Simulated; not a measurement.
Given:

```xyz
3
Lattice="1.5650 0.9036 5.8306 -1.5650 0.9036 5.8306 0.0000 -1.8071 5.8306" Properties=species:S:1:pos:R:3 pbc="T T T"
W      0.0000     0.0000     0.0112
S      0.0000     0.0000     7.4079
S      0.0000     0.0000     4.2779
```

The numbers are results of PBEsol+D3BJ with spin-orbit coupling, rigid bands (plane waves, PAW), not measurements. Condition of this run: biaxial stress xx = yy = -1 GPa (compression positive) (the target of the relaxation). Cell: cell and atoms relaxed with PBEsol+d3bj, then loaded as said.

Problem. Predict the hole conductivity mass (n e² τ/σ) at 300 K, by direction if it differs.

Solution. 0.44 (x), 0.44 (y), 0.95 (z) mₑ.

Problem. What conductivity effective mass do dilute electrons have at 300 K?

Solution. 0.52 (x), 0.52 (y), 0.41 (z) mₑ.

Problem. And the band gap?

Solution. 0.55 eV at this level; semilocal functionals usually fall short of the measured gap.

Rigid bands, one relaxation time for all states, no polarons. Geometry: cell and atoms relaxed with PBEsol+D3(BJ).

PBEsol with a dispersion correction tends to overbind, so the cell can be several per cent short, in bad cases over ten, which usually narrows a gap: WS2 under load (space group R3m).
